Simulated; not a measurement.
System: Ba vacancy in cubic BaSnO3 (charge state -2). The step: a nearby Ba atom hops onto the vacant site; the atom moves 4.09 Å along (0.00, 0.00, -0.98) of the unit cell; the moving atom starts with neighbours 2 O at 2.87, 2 O at 2.88, 4 O at 2.96, 2 O at 2.97, 2 O at 3.09; 4 Sn at 3.58 Å and ends with 2 O at 2.87, 2 O at 2.88, 4 O at 2.96, 2 O at 2.97, 2 O at 3.09; 4 Sn at 3.58 Å. A PBE band (plane-wave PAW, one k-point at (0.250, 0.250, 0.250), 60 host sites, 65 SCF runs with any check of the saddle's order, static, no finite-size correction) gives a forward barrier of 4.19 eV. The saddle point's order was not checked, and it lies on a symmetry element of the cell, where a band can be held. The charge state is imposed; whether it is stable for some Fermi level was not computed. Forms of the defect that were not tried may lie lower.

Single points at the band's start and saddle point can refine it. Rough cost of one point, in units of the band's mean SCF on the same machine:

```csv
Level,Cost of one point
"PBE, a 2×2×2 k-point mesh shifted by half a step",about 4
"r2SCAN at 500 eV, one k-point at (0.250, 0.250, 0.250)",under 2
```

Task: Which of these move the barrier by more than 0.1 eV, and how far does each move it?

Result: PBE, a 2×2×2 k-point mesh shifted by half a step: 0.00 eV; r2SCAN at 500 eV, one k-point at (0.250, 0.250, 0.250): +0.27 eV. Each functional is compared with PBE at the same k-points.

The program is a quantum-chemistry and plane-wave code.
